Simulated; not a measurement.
By PBEsol, the system below comes out a metal.

Number of open channels of spin up (imposed antiferromagnetic (compensated) order) at the Fermi level over the two-dimensional zone of Cr (Im-3m, bcc (W type), 2 atoms a cell, 13.1 Å³ an atom, -22 GPa at this level), current along the normal of (110), in fractions of the in-plane reciprocal vectors; no spin-orbit coupling.

All values below come from PBEsol (plane waves, PAW).

```
|99950000000055555555500000000599|
|99950000000005555555000000000599|
|99500000000005555555000000000059|
|55000000000000555550000000000005|
|00000000000000000000000000000000|
|00000000000000000000000000000000|
|22200000000000000000000000000022|
|22220000000000222220000000000222|
|22222000000002555552000000002222|
|22222200000055555555500000022222|
|22222200000055555555500000022222|
|22222200000055555555500000022222|
|22222000000002555552000000002222|
|22220000000000222220000000000222|
|22200000000000000000000000000022|
|00000000000000000000000000000000|
|00000000000000000000000000000000|
|55000000000000555550000000000005|
|99500000000005555555000000000059|
|99950000000005555555000000000599|
|99950000000055555555500000000599|
|99955000000055555555500000005599|
```
Scale: ten equal steps from 0 (start of '0') to 4 (end of '9'), in the order '0123456789'; x runs from -0.500 to 0.469, y from -0.500 (bottom) to 0.455 (top).

### Question
The cell's area is 12.47 Å². Estimate the mean number of channels and the conductance per area of one spin.

### Answer
Mean 0.65 channels, 65 % of the zone closed; G/A = 3.874 × 10⁻⁵ S × 0.65 / 12.47 Å² = 0.20 × 10¹⁵ S/m².
